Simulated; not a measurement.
The parent structure is CaSe in the rock salt structure (space group Fm-3m, No. 225; a = 5.958 Å). Axes: x, y, z lie along the cube axes.

Computed with plane-wave PAW DFT at the PBE level (unnamed code 420 eV), spin-orbit coupling left out.

Strains are applied to the cell and any free atomic positions relax.

One change was made to it. Results:

The pressure (mean of the normal stresses, compression positive) is nearly the same (0.0 kbar against 0.1 kbar); the energy goes up by 2.6 meV/atom; the valence-band top at Γ (three highest levels, from the VBM) changes from 0.00, 0.00, 0.00 eV to 0.00, -0.10, -0.19 eV; the band gap shrinks by 0.105 eV to 1.98 eV.

Problem. Which of these changes matches the shifts?
A. tensor shear ε_xy = +1.71 %
B. tensor shear ε_xy = +0.29 %
C. tensor shear ε_xy = +0.57 %
D. tensor shear ε_xy = +1.14 %
E. tensor shear ε_xy = +0.86 %

Solution. A, tensor shear ε_xy = +1.71 %. For comparison, the energy relative to the base in the other runs: tensor shear ε_xy = +0.86 % gives +0.7 meV/atom; tensor shear ε_xy = +0.57 % gives +0.3 meV/atom; tensor shear ε_xy = +0.29 % gives +0.1 meV/atom; tensor shear ε_xy = +1.14 % gives +1.2 meV/atom.

Whether these cells are dynamically stable was not tested.
